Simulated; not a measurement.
Terminations of the (0001) surface of hcp Co, ferromagnetic, measured from the surface 'a pseudomorphic layer of Ag in the other hollow'. Atoms come from or go to: Ag: fcc Ag, Bi: rhombohedral Bi, Co: hcp Co, ferromagnetic, Ir: fcc Ir, Mg: hcp Mg, Pt: fcc Pt, Re: hcp Re, Zn: hcp Zn. ΔE is the energy of forming the row's surface from that one (negative: more stable at these reservoirs); the vacuum level's shift is aligned on the shared bottom. No zero-point or thermal terms. These are constructed structures in small cells; real faces may alloy, dewet or reconstruct in larger ones, and not all known structures of the face are among them. Slabs of about 10 Å, Fermi-Dirac smearing of 0.1 eV. Bottom of the slabs: a bare face, its two planes held. Relaxed from the named starts with such symmetry as they have, on meshes of like density; energies extrapolated to zero smearing; spin only where a row says so; no spin-orbit coupling, no U. Brackets mark spin-polarised runs, whose order is one that fits the cell. Where a second, spin-polarised start was run, the lower counts. A dash marks a value that is undefined for that row (no clear gap, or no work function of a gapped slab) or was not read reliably on its mesh.

Calculation: PBE (plane waves to 420 eV, PAW).

```tsv
surface	atoms added per 1x1	ΔE per 1x1 (eV)	shift of the vacuum level (eV)	work function (eV)
a layer of Mg in place of the third plane [spin, 7.8 μB a cell]	-1 Ag, -1 Co, +1 Mg	[?]	0.25	5.01
a pseudomorphic layer of Pt in the host's stacking [spin, 10.2 μB a cell]	-1 Ag, +1 Pt	-0.52	0.49	5.26
a layer of Zn in place of the third plane [spin, 8.1 μB a cell]	-1 Ag, -1 Co, +1 Zn	-0.46	0.25	5.01
a pseudomorphic layer of Re in the other hollow [spin, 9.4 μB a cell]	-1 Ag, +1 Re	[?]	0.64	5.41
a pseudomorphic layer of Ir in the other hollow [spin, 10.2 μB a cell]	-1 Ag, +1 Ir	-0.22	0.62	5.41
a pseudomorphic layer of Pt in the other hollow [spin, 10.2 μB a cell]	-1 Ag, +1 Pt	-0.52	0.51	5.28
(√3x√3)R30° layer of Bi, one a cell, on the site that continues the host's stacking [spin, 28.8 μB a cell]	-1 Ag, +0.333 Bi	-0.87	-0.80	3.98
```

**Question.** Some entries are withheld; supply them.

**Answer.** 
- a layer of Mg in place of the third plane [spin, 7.8 μB a cell], ΔE per 1x1 (eV): 0.56
- a pseudomorphic layer of Re in the other hollow [spin, 9.4 μB a cell], ΔE per 1x1 (eV): 0.32
